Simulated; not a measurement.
zinc blende CdSe, (110) cell, strained to InP (CdSe held in this type, which need not be the stable form; held in plane at the lattice of InP): strain -3.80 and -3.88 % in plane, +3.92 % along the normal after relaxing.

```
CELL_PARAMETERS angstrom
      4.21475     0.00000     0.00000
      0.00000     5.95575     0.00000
      0.00000     0.00000     4.55300
ATOMIC_POSITIONS crystal
  Cd 0.00000 0.99129 0.00000
  Se 0.50000 0.25871 0.00000
  Cd 0.50000 0.49129 0.50000
  Se 0.00000 0.75871 0.50000
```

Methods: PBE (plane waves to 420 eV, PAW); r2SCAN (plane waves to 500 eV, PAW); PBE with spin-orbit coupling (plane waves to 420 eV, PAW); HSE06 (plane waves to 420 eV, PAW); HSE06 with spin-orbit coupling (plane waves to 420 eV, PAW). Geometries and values that name no level are of the first. Values not marked SOC have no spin–orbit coupling; PBE gaps are too small against experiment. Its k-point mesh 7×5×7, Fermi–Dirac width 0.01 eV. HSE06 ran on meshes of its own (5×4×5, 4×3×4); its edges and gaps are taken over the mesh and over extra points off it, mostly where PBE has its edges.

All levels ran on one geometry.

| level | mesh | gap (eV) | valence edge over the mean potential (eV) | conduction edge (eV) |
|---|---|---|---|---|
| PBE | 7×5×7 | 0.42 | 0.76 | 1.19 |
| r2SCAN | 7×5×7 | 0.88 | 0.47 | 1.35 |
| HSE06 | 5×4×5 | ___ | ___ | ___ |
| PBE+SOC | 7×5×7 | 0.34 | 0.85 | 1.19 |
| HSE06+SOC | 4×3×4 | ___ | ___ | ___ |

**Question.** Fill in the missing entries.

**Answer.** 
- HSE06, gap (eV): 1.33
- HSE06, valence edge over the mean potential (eV): 0.19
- HSE06, conduction edge (eV): 1.52
- HSE06+SOC, gap (eV): 1.23
- HSE06+SOC, valence edge over the mean potential (eV): 0.29
- HSE06+SOC, conduction edge (eV): 1.52
